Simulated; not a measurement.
(SiC)4/(GaN)6 wurtzite (10-10) superlattice on SiC (SiC held in this type, which need not be the stable form), space group Pmc2_1.

The geometry comes from a PBE relaxation.

```xyz
40
Lattice="3.0919 0.0000 0.0000 0.0000 5.0742 0.0000 0.0000 0.0000 27.7851" Properties=species:S:1:pos:R:3 pbc="T T T"
Si     0.0000    -0.0487    -0.0144
C      0.0000     1.8183     0.0483
Si     1.5460     2.4537     0.8982
C      1.5460     4.3610     0.8434
Si     1.5460    -0.0755     2.6476
C      1.5460     1.8302     2.6863
Si     0.0000     2.4582     3.5701
C      0.0000     4.3659     3.5360
Si     0.0000    -0.0789     5.3253
C      0.0000     1.8288     5.3594
Si     1.5460     2.4616     6.2478
C      1.5460     4.3673     6.2091
Si     1.5460    -0.0834     7.9972
C      1.5460     1.8239     8.0520
Si     0.0000     2.4884     8.9098
C      0.0000     4.3554     8.8471
Ga     0.0000    -0.0072    10.7049
N      0.0000     1.9712    10.6406
Ga     1.5460     2.5823    11.6756
N      1.5460     4.5152    11.7489
Ga     1.5460     0.0397    13.5862
N      1.5460     1.9761    13.5284
Ga     0.0000     2.5816    14.5354
N      0.0000     4.5144    14.5847
Ga     0.0000     0.0424    16.4356
N      0.0000     1.9772    16.3926
Ga     1.5460     2.5801    17.3926
N      1.5460     4.5143    17.4326
Ga     1.5460     0.0430    19.2879
N      1.5460     1.9771    19.2479
Ga     0.0000     2.5795    20.2450
N      0.0000     4.5143    20.2879
Ga     0.0000     0.0445    22.1451
N      0.0000     1.9773    22.0959
Ga     1.5460     2.5768    23.0943
N      1.5460     4.5132    23.1521
Ga     1.5460     0.0451    25.0049
N      1.5460     1.9780    24.9317
Ga     0.0000     2.5299    25.9756
N      0.0000     4.5083    26.0399
```

These are HSE06 (plane waves to 420 eV, PAW) values and carry that method's errors. No spin–orbit coupling. Its k-point mesh 6×4×1, Fermi–Dirac width 0.01 eV. HSE06 ran on meshes of its own (6×4×1); its edges and gaps are taken over the mesh and over extra points off it, mostly where PBE has its edges.

### Question
List the levels next to the gap at (0.000, 0.000, 0.500) of this cell's own (folded) zone, from the top of the valence band (the table ends after a fixed count of bands, which can cut a degenerate set).

### Answer
```
band  E − E_v (eV)
----  ------------
v4          -0.462
v3          -0.311
v2          -0.137
v1           0.000
c1           2.725
c2           3.558
c3           3.987
c4           4.509
```
